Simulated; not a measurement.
The parent structure is ZrS₂ in the CdI2 type structure (space group P-3m1, No. 164; a = 3.6348 Å, c = 5.7196 Å; layered, stacked along the Cartesian z axis).

Calculations: PBE-D3(BJ) (PAW; 420 eV plane waves; no SOC).

Before the change:

| Property | Value |
|---|---|
| Smallest direct gap | 1.41 eV |
| Pressure | 0.00 GPa |

Perturbation: the cell is scaled by 1.0100 in all directions, atoms relaxed at fixed cell.

Task: Estimate the effect on the smallest direct gap.

Result: The smallest direct gap increases by 0.02 eV (1.41 eV → 1.43 eV).

Task: How does this affect the largest internal atomic displacement?

Result: The largest internal atomic displacement is 0.029 Å.

Task: What does the calculation give for the mean deformation potential ΔEg/Δln V of the fundamental (indirect) gap after the change?

Result: The mean deformation potential ΔEg/Δln V of the indirect gap comes out as +4.4 eV (the indirect gap goes from 0.66 eV to 0.79 eV).

Task: What does the calculation give for the energy relative to the base after the change?

Result: The energy grows by 2.7 meV/atom.

Task: How does this affect the pressure?

Result: The pressure (mean of the normal stresses, compression positive) goes from zero to -1.27 GPa.

The cells carry an imposed strain or load. No phonon test of stability was made.
